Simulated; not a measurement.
Base system: BeSe in the zinc blende structure (space group F-43m, No. 216; a = 5.178 Å). Axes: x, y, z lie along the cube axes.

The change: biaxial strain −1.60 %, plane normal [001], relaxed out of plane (Cartesian); in-plane vectors clamped, the third vector and the atoms free.

Method: PBE, without spin-orbit coupling.

Question: Give the band edges at the high-symmetry points of the new zone, measured from its valence-band maximum.

Answer: 
| point | valence edge (eV) | conduction edge (eV) |
|---|---|---|
| Γ | 0.00 | 4.31 |
| X | -2.75 | 2.51 |
| P | -3.33 | 5.89 |
| N | -1.00 | 4.25 |
| M | -2.56 | 2.71 |
| S | -2.08 | 3.95 |
| S₀ | -2.08 | 3.95 |
| R | -3.35 | 6.00 |
| G | -3.35 | 6.00 |

The gap is 2.51 eV, indirect, Γ → X.

No phonon test of stability was made. k-point labels follow each cell's own Brillouin zone.
